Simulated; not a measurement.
The reference is SnO (an orthorhombic structure, not tetragonal litharge; space group Cmce, No. 64, once relaxed; a = 4.509 Å, b = 5.163 Å, c = 12.144 Å; a layered crystal). Axes: x, y, z lie along a, b, c of the conventional cell.

The values are results of r2SCAN+rVV10 (PAW; 500 eV plane waves; no spin-orbit coupling), not measurements.

Base values:

| Property | Result |
|---|---|
| Valence-band top at Γ | 0.00, -1.71, -2.67 eV |
| Band gap | 1.64 eV |
| Shortest interatomic distance | 2.136 Å |

One thing is altered: strain tensor (xx, yy, zz, yz, xz, xy) = (−2.53, +0.57, −0.84, +0.59, −0.77, −0.16) %, atoms relaxed at fixed cell.

Problem. Estimate the effect on the valence-band top at Γ, energy relative to the base, band gap, stress and shortest interatomic distance.

Solution. The valence-band top at Γ (three highest levels, from the VBM) becomes 0.00, -1.90, -2.83 eV (base: 0.00, -1.71, -2.67 eV); the energy goes up by 4.3 meV/atom; the band gap drops by 0.11 eV to 1.53 eV; the stress (xx, yy, zz, yz, xz, xy; compression positive) is (2.89, 1.04, 0.72, -0.08, 0.40, 0.08) GPa; the shortest interatomic distance increases by 0.012 Å to 2.148 Å.

Stability against distortions was not tested.
